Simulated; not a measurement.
Start from KBr in the rock salt structure (space group Fm-3m, No. 225; a = 6.5496 Å). Axes: x, y, z lie along the cube axes.

All numbers come from an electronic-structure code, PBEsol, PAW, cutoff 420 eV, scalar-relativistic without spin-orbit coupling.

Base values:

| Property | Value |
|---|---|
| Band gap | 4.34 eV |
| Smallest direct gap | 4.34 eV |

Perturbation: a free-standing slab of 1 layer (2 atoms, 2 a layer) is cut normal to the z axis, with 15 Å of vacuum and the in-plane cell held at bulk; forces were under the threshold from the start, so the atoms kept their bulk positions.

Problem. What happens to the gap character?

Solution. The gap character is indirect, M → Γ.

Problem. Estimate the effect on the band gap.

Solution. The band gap increases by 0.04 eV, from 4.34 eV to 4.38 eV.

Problem. What happens to the smallest direct gap?

Solution. The smallest direct gap goes up by 0.07 eV to 4.41 eV.

Whether these cells are dynamically stable was not tested. k-point labels follow each cell's own Brillouin zone.
